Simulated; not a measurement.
Consider Rh in the fcc (Cu type) structure (space group Fm-3m, No. 225; a = 3.832 Å; relaxed with 0.1 eV smearing). Axes: x, y, z lie along the cube axes.

Level of theory: PBE/PAW, spin-orbit coupling left out.

For the base:

```
Property   Result
--------  -------
Pressure  0.0 GPa
```

Modification: compressive biaxial strain of 2.50 % in the plane normal to [111], as in epitaxy on a mismatched substrate; the out-of-plane cell vector and the atoms relax.

Problem. Predict the new ratio −ε⊥/ε∥.

Solution. The ratio −ε⊥/ε∥ is 0.56.

Problem. How does this affect the energy relative to the base?

Solution. The energy goes up by 34 meV/atom.

Problem. How does this affect the pressure?

Solution. The pressure (mean of the normal stresses, compression positive) goes from zero to 10.9 GPa.

No phonon test of stability was made. The final runs are not spin-polarised.
